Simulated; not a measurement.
An input for the program (PBEsol) and the part of its output that reports the quasi-harmonic study. Lengths are of the primitive cell. The crystal is stishovite, the rutile-type high-pressure phase of SiO₂, which is only metastable at the 0 GPa of this run (quartz is the stable phase at ambient conditions). Dynamical quadrupoles are not included in the interpolation of the phonons between the solved wave vectors.

Input:
```yaml
crystal:
  lattice:
    - [4.1947332554, 0.0, 0.0]
    - [0.0, 4.1947332554, 0.0]
    - [0.0, 0.0, 2.6784495228]
  atoms:
    - { symbol: Si, position: [0.0, 0.0, 0.0] }
    - { symbol: Si, position: [0.5, 0.5, 0.5] }
    - { symbol: O, position: [0.3060617352, 0.3060617352, 0.0] }
    - { symbol: O, position: [0.8060617352, 0.1939382648, 0.5] }
    - { symbol: O, position: [0.1939382648, 0.8060617352, 0.5] }
    - { symbol: O, position: [0.6939382648, 0.6939382648, 0.0] }
kpoints:
  mp_grid: { grid: [6, 6, 10] }
hamiltonian:
  xc: pbesol
  pseudopotentials: { kind: paw }
scf:
  occupations: { method: fixed }
phonons:
  method: dfpt
  qmesh: [3, 3, 5]
  temperatures: { t_max: 1000, t_step: 25 }
  thermal_expansion: {}
checkpoint:
  write: run
```

```
--- Thermal expansion: 17 cells in 3 rounds, 0 GPa ---
  no lower state was reached at cell 6
  without vibrations: a 4.19469, b 4.19469, c 2.67855 Å, V 47.1302 Å³, B 285.11 GPa
  at 0 K: a 4.20859, b 4.20859, c 2.68577 Å, V 47.5711 Å³, B 276.20 GPa
  zero-point expansion: a +0.331, b +0.331, c +0.270, V +0.935 %
      T/K        a/Å        b/Å        c/Å       V/Å³ | expansion of a, b, c, V (1e-6/K)   | that of V in the mean from 25 °C | C_P, C_V (J/mol K of the cell) | B_T, B_S (GPa)
     0.00    4.20859    4.20859    2.68577    47.5711 |    0.00    0.00    0.00    0.00 |    5.61 |     0.000     0.000 |   276.20   276.20
   100.00    4.20869    4.20869    2.68576    47.5732 |    0.99    0.99   -0.10    1.87 |    8.21 |    12.262    12.259 |   275.97   276.04
   200.00    4.20975    4.20975    2.68578    47.5975 |    4.00    4.00    0.49    8.49 |   11.40 |    52.824    52.711 |   273.97   274.56
   298.15    4.21188    4.21188    2.68607    47.6508 |    6.15    6.15    1.67   13.97 |       - |    85.880    85.428 |   270.66   272.09
   375.00    4.21406    4.21406    2.68650    47.7077 |    7.27    7.27    2.40   16.94 |   15.55 |   103.347   102.520 |   267.65   269.81
   475.00    4.21735    4.21735    2.68723    47.7954 |    8.29    8.29    3.03   19.61 |   17.16 |   118.344   116.959 |   263.47   266.59
   575.00    4.22102    4.22102    2.68810    47.8939 |    9.03    9.03    3.41   21.48 |   18.43 |   127.980   125.997 |   259.08   263.15
   675.00    4.22496    4.22496    2.68905    48.0004 |    9.64    9.64    3.63   22.91 |   19.47 |   134.502   131.896 |   254.53   259.56
   775.00    4.22915    4.22915    2.69005    48.1134 |   10.17   10.17    3.75   24.08 |   20.36 |   139.162   135.909 |   249.85   255.84
   875.00    4.23356    4.23356    2.69106    48.2319 |   10.66   10.66    3.79   25.11 |   21.14 |   142.668   138.742 |   245.05   251.98
   975.00    4.23817    4.23817    2.69209    48.3555 |   11.14   11.14    3.78   26.06 |   21.85 |   145.437   140.806 |   240.10   248.00
  1000.00    4.23936    4.23936    2.69234    48.3872 |   11.26   11.26    3.78   26.30 |   22.02 |   146.046   141.234 |   238.85   246.98
  stiffness (GPa) against the strains that keep the symmetry, 3 along the crystal's axis
    without vibrations: C11 + C12 615.99, C13 186.02, C33 714.20
  the static fit leaves 0.002 meV an atom of the energies and, of the stresses, 0.000 GPa of each cell's largest along a strain (root mean squares over the cells), whose Pulay part it has at -0.027 GPa
  vibrations' free energy: its fit leaves 0.0009 meV an atom at the most
  the electrons' free energy at temperature is not in it: every band gap is over 1.03 eV
  free energies summed between the sampled wave vectors
  estimated error of the fitted expansion in any direction: up to 0.319e-6/K, at 1000 K (an estimate, not a bound: it was exceeded on models of known expansion)
  by sums over the sampled wave vectors an expansion of the volume parts by up to 0.08e-6/K
  by a static energy of one degree less an expansion of the volume parts by up to 0.00e-6/K
  the FFT grids of the static calculations differ: 30 × 30 × 20, 32 × 32 × 20
  band gaps on the cells' k-points are 4.584 to 5.846 eV
```

Warnings of the run: phonon_interpolation_lacks_quadrupole_term, thermal_expansion_settings.

Cost: around 5 core-hours (rough).

The crystal is held in this phase throughout; melting and phase transitions are not modelled.

The PAW data sets were generated under PBE and serve the other functionals too.

The program is an electronic-structure code.
